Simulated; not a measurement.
**ZrCl2 (R3m, No. 160): band gap by level of theory**

No measured value is used here.

| level (code) | value (eV) | cell (Å³/atom) |
|---|---|---|
| LDA | 0.87 | 20.20 |
| PBE | [?] | 25.18 |
| PBEsol | 0.93 | 22.46 |
| PBE-D3(BJ) | [?] | 21.14 |
| PBE-D4 | 0.91 | 21.70 |
| r²SCAN-D4 | 1.12 | 21.86 |
| r²SCAN+rVV10 | [?] | 21.42 |
| HSE06 | 1.68 | 24.65 |
| PBE0 | 2.30 | 22.56 |

### Question
Complete the blanks.

### Answer

- PBE, value (eV): 0.99
- PBE-D3(BJ), value (eV): 0.89
- r²SCAN+rVV10, value (eV): 1.10

Computed values are for a static lattice. Levels without +SOC have no spin–orbit coupling; where heavier elements are present it shifts gaps, mostly down, and can invert bands.  LDA, PBE, PBEsol, PBE-D3(BJ), PBE-D4, r²SCAN-D4, r²SCAN+rVV10, HSE06, PBE0: the gap is read on the k mesh or supercell of the run alone and can be too large. Values are at the level's own equilibrium cell; PBE0 at the r²SCAN cell. K meshes differ between the levels. The program's density-functional and Hartree–Fock values are scalar-relativistic unless marked +SOC, with PAW data made under PBE.
